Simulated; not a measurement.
**Step by step: reaction energy**

We look at the reaction energy. Reaction: AlC16 (C2/m) → 10 C (graphite) + AlC6 (P6/mmm). Negative: the products are lower in energy.

AlC6 (P6/mmm), 7 atoms in the cell; this is a structure built by hand that this text hasn't matched to a measured one. Conventional cell: a = b = 4.2724 Å, c = 5.7950 Å, α = β = 90.00°, γ = 120.00°.

AlC16 (C2/m), 17 atoms in the cell; this is a structure built by hand that this text hasn't matched to a measured one. Conventional cell: a = 8.623 Å, b = 4.979 Å, c = 6.916 Å, α = 90.00°, β = 101.74°, γ = 90.00°.

Setting: static, neutral cells (PAW) whose structures rest at the PBE+D3(BJ) level. The program runs with its default PAW set. Other levels take these structures. The lattices are those relaxed with PBE+D3(BJ), so at other levels the solids can be strained, which adds to the spread. Larger cells are relaxed on a coarser mesh till forces fall under 0.03 eV/Å, which some starts already meet.

Total energies of the cells in eV, at zero smearing width. They compare only within one column; the weights balance every element.

| cell | atoms | weight | PBE+D3(BJ) | LDA |
|---|---|---|---|---|
| C (graphite) | 4 | +5/2 | -1004.33912 | -971.91362 |
| AlC6 (P6/mmm) | 7 | +1 | -2042.15495 | -1968.45614 |
| AlC16 (C2/m) | 17 | −1 | -4550.91784 | -4397.13999 |

PBE+D3(BJ): 5/2 × (-1004.33912) + (-2042.15495) − (-4550.91784) = -2.085 eV.

LDA: 5/2 × (-971.91362) + (-1968.45614) − (-4397.13999) = -1.100 eV.

What follows from the PBE+D3(BJ) value: Per mole of the reaction as written, -2.085 eV × 96.485 = -201.2 kJ.
